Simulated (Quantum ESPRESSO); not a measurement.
Variants of one calculation on PbSO4 (Pnma, 24 atoms in the cell; a less dense structure than anglesite, the ambient phase, which is also Pnma)

```
PbSO4
1.0
   13.08301     0.00000     0.00000
    0.00000     5.42110     0.00000
    0.00000     0.00000     5.65015
Pb S O
4 4 16
Direct
  0.62687   0.25000   0.40508
  0.37313   0.75000   0.59492
  0.87313   0.75000   0.90508
  0.12687   0.25000   0.09492
  0.87916   0.25000   0.27187
  0.12084   0.75000   0.72813
  0.62084   0.75000   0.77187
  0.37916   0.25000   0.22813
  0.44721   0.02332   0.26356
  0.55279   0.97668   0.73644
  0.05279   0.97668   0.76356
  0.94721   0.02332   0.23644
  0.94721   0.47668   0.23644
  0.05279   0.52332   0.76356
  0.55279   0.52332   0.73644
  0.44721   0.47668   0.26356
  0.83157   0.25000   0.51298
  0.16843   0.75000   0.48702
  0.66843   0.75000   0.01298
  0.33157   0.25000   0.98702
  0.29635   0.25000   0.41713
  0.70365   0.75000   0.58287
  0.20365   0.75000   0.91713
  0.79635   0.25000   0.08287
```

Base run A: PBEsol, GBRV 1.5 ultrasoft (PBESOL) pseudopotentials run with Quantum ESPRESSO 7.5, self-consistent single point.

Its settings: ecutwfc = 40 Ry; ecutrho = 200 Ry; occupations = fixed; potentials = {Pb: pb_pbesol_v1.uspp.F.UPF, S: s_pbesol_v1.4.uspp.F.UPF, O: o_pbesol_v1.2.uspp.F.UPF}; K_POINTS = automatic 1 4 4 0 0 0; nbnd = 92; conv_thr = 1e-11 Ry.

The starting cell comes from a database of computed structures (which also holds hypothetical and non-ambient phases and stackings), without a prior relaxation at this level. Its lattice was rescaled by a random factor within 2.5 % of one. Spin-orbit coupling is off. In the base run, with a pressure of about -7 GPa the cell is away from its equilibrium volume at this level. In the base run, forces exceed 1 eV/Å.

ΔF is the free energy per atom less that of run A. A dash stands where there is no value to compare (another energy zero or no entropy term, no result, no spin, no clean gap, or a mesh too coarse for one). Total energies depend on the potentials, the functional and any Hubbard or dispersion term, so they are compared only between runs that share all of them.

Run A gave: pressure (GPa) -6.76; largest force (eV/Å) 1.043; gap on the mesh (eV) 3.592; k-points 9.

Runs:
- B: conv_thr: 1e-11 Ry → 0.0073 Ry
- C: K_POINTS: automatic 1 4 4 0 0 0 → automatic 1 3 3 0 0 0
- D: nbnd: 92 → 152
- E: lattice scaled by 1.015; ecutwfc: 40 Ry → 24 Ry; ecutrho: 200 Ry → 120 Ry
- F: pseudopotentials: {Pb: pb_pbesol_v1.uspp.F.UPF, S: s_pbesol_v1.4.uspp.F.UPF, O: o_pbesol_v1.2.uspp.F.UPF} → {Pb: pb_lda_v1.uspp.F.UPF, S: s_lda_v1.4.uspp.F.UPF, O: o_lda_v1.2.uspp.F.UPF} [LDA (PZ)]
- G: nosym: default → true
- H: diago_david_ndim: default → 4
- I: mixing_beta: default → 0.5

**Question.** What does run E change against A?

**Answer.** The free energy rises by 670 meV/atom, the pressure goes from -6.76 to -38.64 GPa, the largest force goes from 1.043 to 1.952 eV/Å and the gap on the mesh goes from 3.592 to 3.411 eV. Most of the rise in energy and of the change in pressure is an artefact of the cutoff, which at 24 Ry is far too low for these potentials. The small stretch of the lattice alone would do much less.

```json
[
 {"run": "A", "ΔF (meV/atom)": "0.00", "pressure (GPa)": "-6.76", "largest force (eV/Å)": "1.043", "gap on the mesh (eV)": "3.592", "k-points": "9"},
 {"run": "B", "ΔF (meV/atom)": "1.92", "pressure (GPa)": "-4.27", "largest force (eV/Å)": "0.820", "gap on the mesh (eV)": "3.612", "k-points": "9"},
 {"run": "C", "ΔF (meV/atom)": "0.08", "pressure (GPa)": "-6.76", "largest force (eV/Å)": "1.043", "gap on the mesh (eV)": "3.665", "k-points": "4"},
 {"run": "D", "ΔF (meV/atom)": "0.00", "pressure (GPa)": "-6.76", "largest force (eV/Å)": "1.043", "gap on the mesh (eV)": "3.592", "k-points": "9"},
 {"run": "E", "ΔF (meV/atom)": "670.1", "pressure (GPa)": "-38.64", "largest force (eV/Å)": "1.952", "gap on the mesh (eV)": "3.411", "k-points": "9"},
 {"run": "F", "ΔF (meV/atom)": "–", "pressure (GPa)": "-9.89", "largest force (eV/Å)": "1.390", "gap on the mesh (eV)": "3.476", "k-points": "9"},
 {"run": "G", "ΔF (meV/atom)": "0.00", "pressure (GPa)": "-6.76", "largest force (eV/Å)": "1.043", "gap on the mesh (eV)": "3.592", "k-points": "10"},
 {"run": "H", "ΔF (meV/atom)": "0.00", "pressure (GPa)": "-6.76", "largest force (eV/Å)": "1.043", "gap on the mesh (eV)": "3.592", "k-points": "9"},
 {"run": "I", "ΔF (meV/atom)": "0.00", "pressure (GPa)": "-6.76", "largest force (eV/Å)": "1.043", "gap on the mesh (eV)": "3.592", "k-points": "9"}
]
```
